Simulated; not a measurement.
Output of an unnamed-code run (abridged):

```
WARN the atoms were moved onto the symmetric positions of the space group found under crystal.symmetry.tolerance 1.0e-5 (fractional …
WARN dft: RAYON_NUM_THREADS=1 ignored (pool sized by the plan → 1); use --threads N
Pseudopotentials: kind: paw
Pseudopotential: S, paw, valence charge 6
Pseudopotential: Zn, paw, valence charge 12
Crystal: 12 atoms, lattice volume = 493.553 Å³
Basis set: ecut = 420 eV, 9645 PW (Γ), exchange–correlation on 80×54×320 points (8 copies of the dense FFT grid, shifted against one another)
Bands: 66, of which v1, the nominal top of the filled ones, is band 54 counted from 1 (53 counted from 0)
Symmetry: 4 space group operations
Space group: Pmn21 (ITA 31), of the structure as read, at distance tolerance 7.9e-5 Å
k-points: 6 of 15 (time reversal used)
Initial density: superposition of atomic densities (neutral atoms: chi_scale 0, normalization atom), corrected by the library's trained network
Initial wavefunctions: pseudopotential atomic-orbital guess
Eigensolver: davidson
Functional: x = pbe(κ = 0.804, μ = 0.2195149727645171), c = pbe(β = 0.06672455060314922)
SCF iter   1: F=—  HF=-25334.358291 eV  |F-HF|=—  |Δ(HF+E_count)|=         —  Δρ=8.79e-4  dr2=2.43e-2  ethr=1.77e-3  ⟨swp⟩=9.0  Hψ=1916  notcnv=0  defer=7
all-band conjugate gradients solve this SCF's bands
preconditioner: auto → Resta (q_TF=auto, 2.118 Å⁻¹)
SCF iter   2: F=—  HF=-25334.356899 eV  |F-HF|=—  |Δ(HF+E_count)|=   1.39e-3  Δρ=3.85e-4  dr2=1.33e-3  ethr=2.25e-5  ⟨swp⟩=3.3  Hψ=760  notcnv=0  defer=35
SCF iter   3: F=—  HF=-25334.357189 eV  |F-HF|=—  |Δ(HF+E_count)|=   2.91e-4  Δρ=2.07e-4  dr2=2.76e-4  ethr=1.24e-6  ⟨swp⟩=2.0  Hψ=669  notcnv=0  defer=35
SCF iter   4: F=—  HF=-25334.357340 eV  |F-HF|=—  |Δ(HF+E_count)|=   1.51e-4  Δρ=1.20e-4  dr2=6.56e-5  ethr=2.56e-7  ⟨swp⟩=2.0  Hψ=667  notcnv=0  defer=35
SCF iter   5: F=—  HF=-25334.357231 eV  |F-HF|=—  |Δ(HF+E_count)|=   1.09e-4  Δρ=3.28e-5  dr2=6.85e-6  ethr=6.07e-8  ⟨swp⟩=2.0  Hψ=649  notcnv=0  defer=35
SCF iter   6: F=—  HF=-25334.357236 eV  |F-HF|=—  |Δ(HF+E_count)|=   4.83e-6  Δρ=1.22e-5  dr2=8.47e-7  ethr=6.34e-9  ⟨swp⟩=2.0  Hψ=666  notcnv=0  defer=35
SCF iter   7: F=—  HF=-25334.357237 eV  |F-HF|=—  |Δ(HF+E_count)|=   9.98e-7  Δρ=8.19e-6  dr2=2.31e-7  ethr=7.85e-10  ⟨swp⟩=2.0  Hψ=659  notcnv=0  defer=35
SCF iter   8: F=-25334.357237 eV  HF=-25334.357237 eV  |F-HF|=3.86e-8  |Δ(HF+E_count)|=   1.19e-8  Δρ=2.81e-6  dr2=3.12e-8  ethr=9.26e-11  ⟨swp⟩=14.7  Hψ=2120  notcnv=0
SCF 1 converged in 8 iterations: F = -25334.357237 eV  dr2 = 3.12e-8
SCF converged after 8 iterations
Free energy (F): -25334.357237 eV
Harris-Foulkes:  -25334.357237 eV  (|F-HF|=3.86e-8)
Internal energy: -25334.357237 eV  (E = F + TS)
E sigma→0 (E₀):  -25334.357237 eV
Fermi energy:    0.737034 eV
--- Per-component energies (eV) ---
  E_band       = -586.743685
  E_kinetic    = 1421.826649
  E_local      = -65271.541679  (includes V_loc(G=0)·N_el)
  E_nonlocal   = 3858.612098
  E_hartree    = 31326.558156
  E_xc         = -1401.170145
  E_vxc        = -830.049123  (∫ρ·V_xc dr)
  E_paw        = -14573.596333  (= ΣΔE_a)
  E_vpaw       = -2418.701703  (= ΣTr[D̂ρ^β])
  E_aug_tail   = -0.002133  (compensation charges beyond the density's cutoff)
  E_ewald      = 19304.956150
  E_smearing   = -0.000000  (= −TS)
  E_closure    = 0.000000  (closes the sum)
  Σ components = -25334.357237   (vs F -25334.357237, Δ=0.00e0)
--- Forces (eV/Å), atoms counted from 1 ---
  atom   1  S      0.68101642     0.00000000    -0.83507871
  atom   2  S      0.34925906     0.00000000    -0.37250975
  atom   3  S      0.02457111     0.00000000     0.16046701
  atom   4  S      0.02457111     0.00000000    -0.16046701
  atom   5  S      0.34925906     0.00000000     0.37250975
  atom   6  S      0.68101642     0.00000000     0.83507871
  atom   7  Zn     0.22743588    -0.00000000    -0.06934346
  atom   8  Zn    -1.19302926     0.00000000     1.11937670
  atom   9  Zn    -0.08925253     0.00000000    -0.06431420
  atom  10  Zn    -0.08925253     0.00000000     0.06431420
  atom  11  Zn    -1.19302926     0.00000000    -1.11937670
  atom  12  Zn     0.22743588    -0.00000000     0.06934346
  max |Σ_I F_I| component: 1.35e-6 eV/Å
--- Stress (GPa, compression-positive) ---
       -0.844174       0.000000       0.000000
        0.000000      -0.759961       0.000000
        0.000000       0.000000      -0.200214
  P = ⅓ Tr σ = -0.6014 GPa (-6.014 kbar)
  The stress holds the Pulay correction. Without it, at fixed plane waves, as pw.x and ABINIT print it: P = -0.6312 GPa
--- Band table (eV; the first three rows and the last of 6) ---
  k-point 0: bands = ["-12.9630", "-12.6386", "-12.2096", "-11.9288", "-11.4920", "-11.4886", "-6.3650", "-6.3381", "-6.3339", "-6.3282", "-6.3236", "-6.3005", "-6.2703", "-6.2598", "-6.2511", "-6.2462", "-6.2128", "-6.1927", "-6.1639", "-6.1011", [...]
  k-point 1: bands = ["-12.7821", "-12.4856", "-12.1106", "-11.9066", "-11.4152", "-11.4132", "-6.3678", "-6.3528", "-6.3151", "-6.3091", "-6.2886", "-6.2616", "-6.2436", "-6.2394", "-6.2062", "-6.1917", "-6.1719", "-6.1616", "-6.1328", "-6.1190", [...]
  k-point 2: bands = ["-12.3634", "-12.1780", "-11.9814", "-11.9714", "-11.2887", "-11.2810", "-6.3489", "-6.3354", "-6.2971", "-6.2613", "-6.2546", "-6.2532", "-6.2034", "-6.1757", "-6.1733", "-6.1366", "-6.0996", "-6.0900", "-6.0819", "-6.0615", [...]
  k-point 5: bands = ["-12.2701", "-12.1555", "-12.0159", "-11.9994", "-11.2878", "-11.2836", "-6.2935", "-6.2916", "-6.2510", "-6.2504", "-6.2392", "-6.2320", "-6.1935", "-6.1884", "-6.1451", "-6.1449", "-6.1036", "-6.0980", "-6.0825", "-6.0640", [...]
```

The structure:

```xyz
12
Lattice="5.4371 0.0000 0.0000 0.0000 3.8446 0.0000 0.0000 0.0000 23.6114" Properties=species:S:1:pos:R:3 pbc="T T T"
S      1.3593     0.9611     7.0000
S      4.0778     2.8834     8.9223
S      1.3593     0.9611    10.8446
S      4.0778     2.8834    12.7669
S      1.3593     0.9611    14.6891
S      4.0778     2.8834    16.6114
Zn     0.0000     0.9611     8.9223
Zn     2.7185     2.8834     7.0000
Zn     0.0000     0.9611    12.7669
Zn     2.7185     2.8834    10.8446
Zn     0.0000     0.9611    16.6114
Zn     2.7185     2.8834    14.6891
```

### Question
Reconstruct the input of this run.

### Answer
Other spellings and defaults could give the same log, and not every line can be read from it. The input that was run (DFT, PBE, plane waves, default PAW files):

Unnamed-code input:
```yaml
crystal:
  lattice:
    - [5.437050, 0.000000, 0.000000]
    - [0.000000, 3.844575, 0.000000]
    - [0.000000, 0.000000, 23.611411]
  atoms:
    - { symbol: S, position_ang: [1.359263, 0.961144, 7.000004] }
    - { symbol: S, position_ang: [4.077788, 2.883431, 8.922304] }
    - { symbol: S, position_ang: [1.359263, 0.961144, 10.844603] }
    - { symbol: S, position_ang: [4.077788, 2.883431, 12.766926] }
    - { symbol: S, position_ang: [1.359263, 0.961144, 14.689107] }
    - { symbol: S, position_ang: [4.077788, 2.883431, 16.611407] }
    - { symbol: Zn, position_ang: [0.000000, 0.961144, 8.922304] }
    - { symbol: Zn, position_ang: [2.718525, 2.883431, 7.000004] }
    - { symbol: Zn, position_ang: [0.000000, 0.961144, 12.766926] }
    - { symbol: Zn, position_ang: [2.718525, 2.883431, 10.844603] }
    - { symbol: Zn, position_ang: [0.000000, 0.961144, 16.611407] }
    - { symbol: Zn, position_ang: [2.718525, 2.883431, 14.689107] }
basis:
  ecutwfc: 420.0
kpoints:
  mp_grid:
    grid: [3, 5, 1]
hamiltonian:
  xc: pbe
  pseudopotentials:
    kind: paw
scf:
  occupations:
    method: fermi_dirac
    width: 0.02
output:
  forces: true
  eigenvalues: true
  stress: true
```

The starting cell has typed, rounded lattice constants, without a prior relaxation at this level. The slab is cut from that crystal, and its faces are unrelaxed. Its lattice was rescaled by up to half a per cent. Spin polarisation is off, though cut faces can carry moments; a gap of a slab can lie between surface states. Forces in this geometry exceed 1 eV/Å.

The unnamed code is an electronic-structure program.
